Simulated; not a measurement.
## TlBr with two functionals, x(Sb) = 0.5, 8 atoms, R-3m

Base system: TlBr in the CsCl type structure (space group Pm-3m, No. 221; a = 4.0530 Å).

(Cell as relaxed with PBE.)

Levels (PAW, earlier PAW set): PBE (420 eV, spin-orbit coupling left out); PBEsol (420 eV, no SOC).

Each level relaxes its own structure.

```json
[
 {"base": "volume per atom", "PBE": "33.29 Å³", "PBEsol": "29.99 Å³"},
 {"base": "lattice parameter a", "PBE": "4.053 Å", "PBEsol": "3.915 Å"},
 {"base": "band gap", "PBE": "2.00 eV", "PBEsol": "1.59 eV"}
]
```

Modification: Sb replaces 50.0 % of the Tl, ordered in a cell of 8 atoms (starting symmetry R-3m) and fully relaxed.

| quantity | PBE | PBEsol |
|---|---|---|
| mixing energy (to 0.01 eV only: unlike meshes or grids) (against an end that may be hypothetical) | -0.15 eV/atom | … |
| shortest interatomic distance | 2.668 Å | … |
| deviation of the volume from the linear (Vegard-type) interpolation | +16.2 % | … |

Problem. What does PBEsol give?

Solution. 
- mixing energy (to 0.01 eV only: unlike meshes or grids) (against an end that may be hypothetical), PBEsol: -0.10 eV/atom
- shortest interatomic distance, PBEsol: 2.640 Å
- deviation of the volume from the linear (Vegard-type) interpolation, PBEsol: +11.7 %

PBE's mixing energy lies 0.05 eV/atom below PBEsol's; PBE's shortest interatomic distance lies 0.028 Å above PBEsol's (1.1 %); PBE's deviation of the volume from the linear lies 4.5 % above PBEsol's. The two levels end in clearly different cell shapes (a soft spacing or a collapse), which may drive these differences. Neither level is exact; PBEsol is the comparison here, not a measurement.

These are small ordered cells, not random alloys; other orderings at the same x differ. Spin-orbit coupling, missing from the scalar runs, can matter with Sb and Tl. Stability against distortions was not tested. The final runs are not spin-polarised. A zero or small gap of TlSbBr2 can be the functional's error rather than a property of the material.
